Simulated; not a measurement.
## V2O5 (Pmmn, No. 59, 14 atoms in the cell; start mp-624689)

Method: r²SCAN-D4 (plane waves, PAW).

Settings: plane-wave cutoff 500 eV, 14×4×8 k mesh (along the axes of the cell as run), gaussian smearing 0.02 eV, no spin polarisation, scalar-relativistic PAW data made under PBE.

Cell (relaxed at this level):

```cif
data_O10V4
_chemical_formula_sum 'V4 O10'
_space_group_name_H-M_alt 'P 1'
_space_group_IT_number 1
_cell_length_a 2.87325
_cell_length_b 9.20194
_cell_length_c 6.99017
_cell_angle_alpha 90.000
_cell_angle_beta 90.000
_cell_angle_gamma 90.000
loop_
_space_group_symop_operation_xyz
  'x, y, z'
loop_
_atom_site_label
_atom_site_type_symbol
_atom_site_fract_x
_atom_site_fract_y
_atom_site_fract_z
_atom_site_occupancy
V1 V 0.50000 0.19170 0.32527 1
V2 V 0.50000 0.80830 0.32527 1
V3 V 0.00000 0.30830 0.67473 1
V4 V 0.00000 0.69170 0.67473 1
O1 O 0.50000 0.73659 0.81336 1
O2 O 0.50000 0.26341 0.81336 1
O3 O 0.00000 0.76341 0.18664 1
O4 O 0.00000 0.23659 0.18664 1
O5 O 0.50000 0.64681 0.47405 1
O6 O 0.50000 0.35319 0.47405 1
O7 O 0.00000 0.85319 0.52595 1
O8 O 0.00000 0.14681 0.52595 1
O9 O 0.50000 0.00000 0.28301 1
O10 O 0.00000 0.50000 0.71699 1
```

```json
{
  "band_gap": "1.46 eV (on the SCF k mesh)"
}
```

Note: the relaxation could not lower the start's symmetry, so the cell can be a saddle point above a distorted one.

The computed numbers hold no vibrational or temperature effects.

Cost on a shared machine: about 80 core-minutes (a rough figure).

This cell is not α-V2O5, the common layered phase: that has the same space group, but also short vanadyl bonds, which are missing here. The start is a Materials Project structure, which need not be a measured phase.

The program is a code for electronic structure.
